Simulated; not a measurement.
We look at the surface energy of the Rh(111) slab, the mean of its two faces. Reaction: 6 Rh (fcc) → cell A.

A: a slab of Rh (fcc, Fm-3m) cut along (111), 6 atoms, hexagonal cell of 2.71 Å (6.4 Å²), symmetry P-3m1 within 0.02 Å, 11.0 Å thick under 16 Å of vacuum, in-plane vectors held at the crystal's; planes from bottom to top: Rh × 6; all atoms within 0.5 Å of the crystal's sites, in a cell too small to show a reconstruction; spin state with PBE: run without spin.

Method: PAW, neutral cells at 0 K with nuclei at rest, on structures from PBE. The program runs with its PAW set soft_1. Other levels take these structures. The lattices are those relaxed with PBE, so at other levels the solids can be strained, which adds to the spread. A dispersion term (D3(BJ), or D4 for r2SCAN) was computed beside these levels and is taken off wherever the name lacks it.

Measured surface energy, not of this face alone: 2.70 J/m² (liquid surface tension extrapolated to 0 K by a phenomenological method; average over faces; as tabulated in Patra and co-workers, 2017, arXiv:1702.08515). It is no value for one ideal face, so it sets the scale and ranks no level.

**Question.** What do the levels (PBE, LDA, PBEsol, RPBE, r2SCAN) give beside the measured value?

**Answer.** 
| Level | computed (J/m²) | computed less measured |
|---|---|---|
| PBE | 2.04 | -0.66 |
| LDA | 2.62 | -0.08 |
| PBEsol | 2.44 | -0.26 |
| RPBE | 1.80 | -0.90 |
| r2SCAN | 2.27 | -0.43 |

The levels shown span 0.82 J/m², from RPBE (1.80) to LDA (2.62).
